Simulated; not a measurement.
For CsCl-type TiCo, LDA (plane waves, PAW) gives:

- lattice parameter a = 2.902 Å
- formation enthalpy = -0.450 eV/atom

**Question.** What does HSE06 (PAW) give for the same quantities?

**Answer.** 
- lattice constant a: 2.938 Å (grows by 1.2 %)
- formation enthalpy: -0.097 eV/atom (moves by +0.353 eV/atom)

For comparison: lattice constant a 2.995 Å (measured, room temperature, not corrected to a static lattice; as tabulated in Yamada et al. (2019), arXiv:1910.09660); formation enthalpy -0.428 ± 0.009 eV/atom (measured, 298 K, copied from a table, unchecked, no zero-point or thermal correction; as tabulated in Wang et al. (2021), doi:10.1038/s41598-021-94550-5).

Changes are worked out from the printed values.

Unless a cell is named, each level is at its own relaxed cell (LDA 12.21, HSE06 12.68 Å³/atom).

TiCo itself was run without spin with LDA and HSE06. Whether a magnetic state lies lower under HSE06 was not checked, so its formation enthalpy holds for non-magnetic TiCo. The references are hcp Ti and hcp Co; under HSE06, Co is a single-point run, not relaxed at that level.

Caveats: hybrids on metals are sensitive to the k mesh (HSE06 was run on 8×8×8 for TiCo, with no test of a denser one). The program's density-functional and Hartree–Fock values are scalar-relativistic unless marked +SOC, with PAW data made under PBE.

The program is a quantum-chemistry and plane-wave code.
